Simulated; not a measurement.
Base system: Mg2Ge in the anti-fluorite structure (space group Fm-3m, No. 225; a = 6.421 Å). Axes: x, y, z lie along the cube axes.

Method: PBE (plane waves to 420 eV, PAW, without spin-orbit coupling).

Before the change:

| Property | Result |
|---|---|
| Pressure | 0.00 GPa |
| Valley order | X along ⟨100⟩ 0.17 eV; L along ⟨111⟩ 0.94 eV; Γ 0.95 eV |

Now apply this change: uniaxial strain ε_yy = +0.30 %, all other strain components held at zero, atoms relaxed at fixed cell.

Task: How does this affect the pressure and valley order?

Result: The pressure (mean of the normal stresses, compression positive) goes from zero to -0.15 GPa; the valley order (the lowest conduction-band minima on the path, energy above the VBM, named in the base's zone) goes from X along ⟨100⟩ 0.17 eV; L along ⟨111⟩ 0.94 eV; Γ 0.95 eV to X along [100] 0.16 eV; X along [010] 0.17 eV; L along [111] 0.92 eV; Γ 0.93 eV.

The levels and masses belong to the bands next to the band gap. Whether these cells are dynamically stable was not tested.

The program is a quantum-chemistry and plane-wave code.
